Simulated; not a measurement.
Terminations of the (110) surface of silicon, measured from the surface 'H on every dangling bond'. Atoms come from or go to: B: alpha boron, C: graphite, Cl: ½ Cl2(g), F: ½ F2(g), Ge: germanium, H: ½ H2(g), S: ⅛ S8(g), Si: silicon. ΔE is the energy of forming the row's surface from that one (negative: more stable at these reservoirs); the vacuum level's shift is aligned on the shared bottom. No zero-point or thermal terms. These are constructed structures in small cells; real faces may alloy, dewet or reconstruct in larger ones, and not all known structures of the face are among them. Slabs of about 16 Å, Fermi-Dirac smearing of 0.025 eV. Bottom of the slabs: built like the top, H on every dangling bond, free. Relaxed from the named starts with such symmetry as they have, on meshes of like density; energies extrapolated to zero smearing; spin only where a row says so; no spin-orbit coupling, no U. Brackets mark spin-polarised runs, whose order is one that fits the cell. Where a second, spin-polarised start was run, the lower counts. A dash marks a value that is undefined for that row (no clear gap, or no work function of a gapped slab) or was not read reliably on its mesh.

Level of theory: PBE (plane waves to 420 eV, PAW).

```json
[
 {"surface": "C on one of 2 atoms under the surface, no caps (1 C–Si, 1 Si–Si bonds formed; like top atoms buckled by 0.7 Å)", "atoms added per 1x1": "+1 C, -2 H, -1 Si", "ΔE per 1x1 (eV)": "3.20", "shift of the vacuum level (eV)": "0.40", "work function (eV)": "4.80"},
 {"surface": "B on one of 2 surface atoms, no caps [spin start, no net moment]", "atoms added per 1x1": "+1 B, -2 H, -1 Si", "ΔE per 1x1 (eV)": "2.37", "shift of the vacuum level (eV)": "0.07", "work function (eV)": "4.44"},
 {"surface": "Ge on one of 2 atoms of the third shell, H on every dangling bond", "atoms added per 1x1": "+1 Ge, -1 Si", "ΔE per 1x1 (eV)": "0.07", "shift of the vacuum level (eV)": "0.00", "work function (eV)": "–"},
 {"surface": "CH3 on every dangling bond", "atoms added per 1x1": "+2 C, +4 H", "ΔE per 1x1 (eV)": "-1.12", "shift of the vacuum level (eV)": "-0.86", "work function (eV)": "–"},
 {"surface": "C on one of 2 atoms under the surface, Cl on every dangling bond (1 C–Si bonds formed; like top atoms buckled by 0.6 Å)", "atoms added per 1x1": "+1 C, +2 Cl, -2 H, -1 Si", "ΔE per 1x1 (eV)": "-1.38", "shift of the vacuum level (eV)": "1.32", "work function (eV)": "–"},
 {"surface": "Ge on one of 2 surface atoms, no caps", "atoms added per 1x1": "+1 Ge, -2 H, -1 Si", "ΔE per 1x1 (eV)": "1.54", "shift of the vacuum level (eV)": "0.28", "work function (eV)": "4.88"},
 {"surface": "SH on every dangling bond", "atoms added per 1x1": "+2 S", "ΔE per 1x1 (eV)": "(withheld)", "shift of the vacuum level (eV)": "0.42", "work function (eV)": "–"},
 {"surface": "H on every dangling bond", "atoms added per 1x1": "none", "ΔE per 1x1 (eV)": "0.00", "shift of the vacuum level (eV)": "0.00", "work function (eV)": "–"},
 {"surface": "F on every dangling bond", "atoms added per 1x1": "+2 F, -2 H", "ΔE per 1x1 (eV)": "(withheld)", "shift of the vacuum level (eV)": "1.83", "work function (eV)": "–"},
 {"surface": "Ge on one of 2 atoms under the surface, no caps (like top atoms buckled by 0.8 Å)", "atoms added per 1x1": "+1 Ge, -2 H, -1 Si", "ΔE per 1x1 (eV)": "1.87", "shift of the vacuum level (eV)": "0.44", "work function (eV)": "5.04"},
 {"surface": "Ge on all atoms bonded under the surface atoms, no caps", "atoms added per 1x1": "+2 Ge, -2 H, -2 Si", "ΔE per 1x1 (eV)": "2.32", "shift of the vacuum level (eV)": "0.63", "work function (eV)": "4.90"},
 {"surface": "B on one of 2 atoms under the surface, no caps (like top atoms buckled by 0.4 Å) [spin start, no net moment]", "atoms added per 1x1": "+1 B, -2 H, -1 Si", "ΔE per 1x1 (eV)": "2.36", "shift of the vacuum level (eV)": "-0.04", "work function (eV)": "4.58"}
]
```

Some entries are withheld; supply them.


- SH on every dangling bond, ΔE per 1x1 (eV): -0.90
- F on every dangling bond, ΔE per 1x1 (eV): -7.08
